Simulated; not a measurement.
Antifluorite K₂Te, treated with r²SCAN0 (plane waves, PAW).

Numerical settings: plane-wave cutoff 520 eV, 6×6×6 k mesh, Fermi–Dirac smearing 0.01 eV, scalar-relativistic PAW data made under PBE.

On both sides of the equilibrium volume: at 44.379 Å³/atom the pressure is 0.33 GPa and the direct gap at Γ 3.908 eV; at 46.498 Å³/atom they are -0.35 GPa and 3.769 eV. The fitted bulk modulus is 14.6 GPa.

Question: Work out the volume deformation potential of this gap and its pressure coefficient, in two ways.

Answer: a_V = dE_g/d ln V = (3.769 − 3.908)/ln(46.498/44.379) = -2.98 eV. Since dP = −B d ln V, dE_g/dP = −a_V/B = 204 meV/GPa. Straight from the pressures: (3.908 − 3.769)/(0.33 − (-0.35)) = 204 meV/GPa. At this level and over this range the gap at Γ widens under pressure.

Spin–orbit coupling is not included; with these elements it can move the gap by several tenths of an eV or more.

Note: the relaxation could not lower the start's symmetry, so the cell can be a saddle point above a distorted one.
